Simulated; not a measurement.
Base system: TiC in the rock salt structure (space group Fm-3m, No. 225; a = 4.333 Å; relaxed with 0.1 eV smearing). Axes: x, y, z lie along the cube axes.

Computed with PBE, PAW, 420 eV (no SOC).

Strains are applied to the cell and any free atomic positions relax.

One change was made to it. Results:

The energy goes up by 6.0 meV/atom; the pressure (mean of the normal stresses, compression positive) goes from zero to -4.6 GPa.

Question: Which change produced these results?
A. uniaxial strain ε_zz = +3.00 %
B. uniaxial strain ε_zz = −0.50 %
C. uniaxial strain ε_zz = +2.50 %
D. uniaxial strain ε_zz = +0.50 %
E. uniaxial strain ε_zz = +2.00 %

Answer: E, uniaxial strain ε_zz = +2.00 %. For comparison, the energy relative to the base in the other runs: uniaxial strain ε_zz = +0.50 % gives +0.4 meV/atom; uniaxial strain ε_zz = +3.00 % gives +13 meV/atom; uniaxial strain ε_zz = +2.50 % gives +9.2 meV/atom; uniaxial strain ε_zz = −0.50 % gives +0.4 meV/atom.

Stability against distortions was not tested. All final runs are without spin polarisation.
